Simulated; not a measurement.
## A computed series for ZnSe: element substitutions

Take ZnSe in the zinc blende structure (space group F-43m, No. 216; a = 5.733 Å) as the base.

Each row replaces one element on all its sites; cell and atoms are relaxed.

Computed with PBE (PAW; 420 eV plane waves; no SOC).

| case | band gap | lattice parameter a |
|---|---|---|
| base | 1.15 eV | 5.733 Å |
| Se → S | 2.02 eV | 5.443 Å |
| Zn → Al | zero | 6.041 Å |
| Zn → Hg | zero | 6.260 Å |
| Zn → Cd | 0.49 eV | 6.196 Å |

Spin-orbit coupling, missing from the scalar runs, can matter with Hg. Stability against distortions to lower symmetry was not tested. As relaxed here, AlSe is a hypothetical phase, not in the database extracts checked. All final runs are without spin polarisation. An odd electron count without spin: AlSe. A zero or small gap at this level can be the functional's error rather than a property of the material.
